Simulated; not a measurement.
Start of a relaxation of zinc blende BeTe, (111) cell, strained to GaAs (held in plane at the lattice of GaAs):

```
CELL_PARAMETERS angstrom
      4.06308     0.00000     0.00000
     -2.03154     3.51873     0.00000
      0.00000     0.00000     9.68475
ATOMIC_POSITIONS crystal
  Be 0.00000 0.00000 0.00000
  Te 0.00000 0.00000 0.25000
  Be 0.33333 0.66667 0.33333
  Te 0.33333 0.66667 0.58333
  Be 0.66667 0.33333 0.66667
  Te 0.66667 0.33333 0.91667
```

Computed with PBE (plane waves to 420 eV, PAW). No spin–orbit coupling. Its k-point mesh 9×9×3, Fermi–Dirac width 0.01 eV.

Held fixed: cell quantities a, b, angles; free forces relaxed under 0.01 eV/Å.

Question: What does it relax into, and how much energy is released?

Answer: The energy falls by 0.007 eV, and the end has space group R3m, which the start had and the run cannot lower.

```
CELL_PARAMETERS angstrom
      4.06308     0.00000     0.00000
     -2.03154     3.51873     0.00000
      0.00000     0.00000     9.75433
ATOMIC_POSITIONS crystal
  Be 0.00000 0.00000 0.99922
  Te 0.00000 0.00000 0.25078
  Be 0.33333 0.66667 0.33256
  Te 0.33333 0.66667 0.58411
  Be 0.66667 0.33333 0.66589
  Te 0.66667 0.33333 0.91744
```
